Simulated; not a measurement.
Start of a relaxation of Si (diamond start, 64-atom cell) (held in this type by symmetry, stable or not):

```xyz
64
Lattice="0.0000 0.0000 10.8874 10.8874 0.0000 0.0000 0.0000 10.8874 0.0000" Properties=species:S:1:pos:R:3 pbc="T T T"
Si     9.5265     4.0828     4.0828
Si     1.3609     6.8046     4.0828
Si     1.3609     4.0828     6.8046
Si     4.0828     4.0828     4.0828
Si     6.8046     6.8046     4.0828
Si     9.5265     9.5265     4.0828
Si     1.3609     1.3609     4.0828
Si     6.8046     4.0828     6.8046
Si     9.5265     6.8046     6.8046
Si     1.3609     9.5265     6.8046
Si     9.5265     4.0828     9.5265
Si     1.3609     6.8046     9.5265
Si     1.3609     4.0828     1.3609
Si     4.0828     9.5265     4.0828
Si     6.8046     1.3609     4.0828
Si     4.0828     6.8046     6.8046
Si     6.8046     9.5265     6.8046
Si     9.5265     1.3609     6.8046
Si     4.0828     4.0828     9.5265
Si     6.8046     6.8046     9.5265
Si     9.5265     9.5265     9.5265
Si     1.3609     1.3609     9.5265
Si     6.8046     4.0828     1.3609
Si     9.5265     6.8046     1.3609
Si     1.3609     9.5265     1.3609
Si     4.0828     1.3609     6.8046
Si     4.0828     9.5265     9.5265
Si     6.8046     1.3609     9.5265
Si     4.0828     6.8046     1.3609
Si     6.8046     9.5265     1.3609
Si     9.5265     1.3609     1.3609
Si     4.0828     1.3609     1.3609
Si     8.1655     2.7218     2.7218
Si     0.0000     5.4437     2.7218
Si     0.0000     2.7218     5.4437
Si     2.7218     2.7218     2.7218
Si     5.4437     5.4437     2.7218
Si     8.1655     8.1655     2.7218
Si     0.0000     0.0000     2.7218
Si     5.4437     2.7218     5.4437
Si     8.1655     5.4437     5.4437
Si     0.0000     8.1655     5.4437
Si     8.1655     2.7218     8.1655
Si     0.0000     5.4437     8.1655
Si     0.0000     2.7218     0.0000
Si     2.7218     8.1655     2.7218
Si     5.4437     0.0000     2.7218
Si     2.7218     5.4437     5.4437
Si     5.4437     8.1655     5.4437
Si     8.1655     0.0000     5.4437
Si     2.7218     2.7218     8.1655
Si     5.4437     5.4437     8.1655
Si     8.1655     8.1655     8.1655
Si     0.0000     0.0000     8.1655
Si     5.4437     2.7218     0.0000
Si     8.1655     5.4437     0.0000
Si     0.0000     8.1655     0.0000
Si     2.7218     0.0000     5.4437
Si     2.7218     8.1655     8.1655
Si     5.4437     0.0000     8.1655
Si     2.7218     5.4437     0.0000
Si     5.4437     8.1655     0.0000
Si     8.1655     0.0000     0.0000
Si     2.7218     0.0000     0.0000
```

All values below come from PBE (plane waves to 420 eV, PAW). No spin–orbit coupling. Its k-point mesh 2×2×2, Fermi–Dirac width 0.01 eV.

Held fixed: nothing of the cell; free forces relaxed under 0.03 eV/Å.

### Question
What does it relax into, and how much energy is released?

### Answer
The energy falls by 0.080 eV, and the end has space group Fd-3m, which the start had and the run cannot lower.

```xyz
64
Lattice="0.0000 0.0000 10.9407 10.9407 0.0000 0.0000 0.0000 10.9407 0.0000" Properties=species:S:1:pos:R:3 pbc="T T T"
Si     9.5731     4.1028     4.1028
Si     1.3676     6.8380     4.1028
Si     1.3676     4.1028     6.8380
Si     4.1028     4.1028     4.1028
Si     6.8380     6.8380     4.1028
Si     9.5731     9.5731     4.1028
Si     1.3676     1.3676     4.1028
Si     6.8380     4.1028     6.8380
Si     9.5731     6.8380     6.8380
Si     1.3676     9.5731     6.8380
Si     9.5731     4.1028     9.5731
Si     1.3676     6.8380     9.5731
Si     1.3676     4.1028     1.3676
Si     4.1028     9.5731     4.1028
Si     6.8380     1.3676     4.1028
Si     4.1028     6.8380     6.8380
Si     6.8380     9.5731     6.8380
Si     9.5731     1.3676     6.8380
Si     4.1028     4.1028     9.5731
Si     6.8380     6.8380     9.5731
Si     9.5731     9.5731     9.5731
Si     1.3676     1.3676     9.5731
Si     6.8380     4.1028     1.3676
Si     9.5731     6.8380     1.3676
Si     1.3676     9.5731     1.3676
Si     4.1028     1.3676     6.8380
Si     4.1028     9.5731     9.5731
Si     6.8380     1.3676     9.5731
Si     4.1028     6.8380     1.3676
Si     6.8380     9.5731     1.3676
Si     9.5731     1.3676     1.3676
Si     4.1028     1.3676     1.3676
Si     8.2055     2.7352     2.7352
Si     0.0000     5.4704     2.7352
Si     0.0000     2.7352     5.4704
Si     2.7352     2.7352     2.7352
Si     5.4704     5.4704     2.7352
Si     8.2055     8.2055     2.7352
Si     0.0000     0.0000     2.7352
Si     5.4704     2.7352     5.4704
Si     8.2055     5.4704     5.4704
Si     0.0000     8.2055     5.4704
Si     8.2055     2.7352     8.2055
Si     0.0000     5.4704     8.2055
Si     0.0000     2.7352     0.0000
Si     2.7352     8.2055     2.7352
Si     5.4704     0.0000     2.7352
Si     2.7352     5.4704     5.4704
Si     5.4704     8.2055     5.4704
Si     8.2055     0.0000     5.4704
Si     2.7352     2.7352     8.2055
Si     5.4704     5.4704     8.2055
Si     8.2055     8.2055     8.2055
Si     0.0000     0.0000     8.2055
Si     5.4704     2.7352     0.0000
Si     8.2055     5.4704     0.0000
Si     0.0000     8.2055     0.0000
Si     2.7352     0.0000     5.4704
Si     2.7352     8.2055     8.2055
Si     5.4704     0.0000     8.2055
Si     2.7352     5.4704     0.0000
Si     5.4704     8.2055     0.0000
Si     8.2055     0.0000     0.0000
Si     2.7352     0.0000     0.0000
```
